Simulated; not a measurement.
Band structure of HgI (I4/mmm, 4 atoms in the cell).

```
CELL_PARAMETERS angstrom
     -2.53522     2.53522     5.88584
      2.53522    -2.53522     5.88584
      2.53522     2.53522    -5.88584
ATOMIC_POSITIONS crystal
  Hg 0.88844 0.88844 0.00000
  Hg 0.11156 0.11156 0.00000
  I  0.65442 0.65442 0.00000
  I  0.34558 0.34558 0.00000
```

Method: LDA (PW92), PAW files made with PBE (plane waves).

Settings: basis.ecutwfc = 420 eV; kpoints.mp_grid.grid = 5 5 5; hamiltonian.xc = lda; hamiltonian.pseudopotentials = {kind: paw} (the program's default PAW files); scf.occupations.method = fermi_dirac; scf.occupations.width = 0.02 eV; kpoints.band_path.npoints = 8.

The starting cell comes from a database of computed structures (which also holds hypothetical and non-ambient phases and stackings), without a prior relaxation at this level. Spin-orbit coupling is off.

Task: Predict the gap along the standard path and the places of the band edges.

Result: The gap along the path is 1.50 eV, from a point between Z and S1 to a point between Γ and Z; the smallest direct gap on it is 1.87 eV.

Levels in eV from the top of the valence band on the path, bands 34 to 41:
| point | 34 | 35 | 36 | 37 | 38 | 39 | 40 | 41 |
|---|---|---|---|---|---|---|---|---|
| Γ | -1.22 | -1.22 | -0.67 | -0.67 | 3.07 | 4.76 | 4.76 | 5.97 |
| X | -1.89 | -1.60 | -1.16 | -0.56 | 2.83 | 4.25 | 5.41 | 5.83 |
| Y | -1.58 | -1.49 | -0.82 | -0.54 | 2.82 | 3.81 | 5.43 | 5.86 |
| S | -1.03 | -0.43 | -0.36 | -0.02 | 3.07 | 3.46 | 4.41 | 4.83 |
| Z | -1.73 | -0.78 | -0.27 | -0.27 | 2.38 | 4.66 | 5.41 | 6.19 |
| S1 | -1.03 | -0.43 | -0.36 | -0.02 | 3.07 | 3.46 | 4.41 | 4.83 |
| N | -0.74 | -0.57 | -0.56 | -0.13 | 2.19 | 3.16 | 4.18 | 4.73 |
| P | -2.26 | -0.81 | -0.81 | -0.43 | 1.59 | 4.69 | 4.69 | 7.19 |
| Y1 | -1.58 | -1.49 | -0.82 | -0.54 | 2.82 | 3.81 | 5.43 | 5.86 |

Keys are those of the program.
